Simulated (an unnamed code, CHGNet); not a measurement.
For fluorite CoSi₂, the machine-learned potential CHGNet 0.3.0 (trained on PBE and PBE+U data) gives:

```
Quantity                       Result
---------------------  --------------
lattice parameter a           5.363 Å
enthalpy of formation  -0.543 eV/atom
```

### Question
What does HSE06 (unnamed code, plane waves, PAW) give for the same quantities?

### Answer

- lattice constant a: 5.296 Å (shrinks by 1.2 %)
- formation enthalpy: -0.359 eV/atom (moves by +0.184 eV/atom)

For comparison: lattice constant a 5.365 Å (measured, room temperature, not corrected to a static lattice; as tabulated in Hegde and Bowen (2014), arXiv:1405.1317); formation enthalpy -0.362 ± 0.01 eV/atom (measured, 298 K, copied from a table, unchecked, no zero-point or thermal correction; as tabulated in Wang et al. (2021), doi:10.1038/s41598-021-94550-5).

Changes are worked out from the printed values.

Unless a cell is named, each level is at its own relaxed cell (CHGNet 0.3.0 12.85, HSE06 12.38 Å³/atom).

The crystal itself was run without spin with HSE06; a magnetic state was not tried in these runs.

Caveats: exact exchange on metals is sensitive to the k mesh and can open a false gap (HSE06); the energies of CHGNet 0.3.0 can hold anion corrections fitted to measured formation enthalpies (CHGNet 0.3.0); the run warned that the count of filled bands differs between k points (HSE06). The unnamed code's density-functional and Hartree–Fock values are scalar-relativistic unless marked +SOC, with PAW data made under PBE.
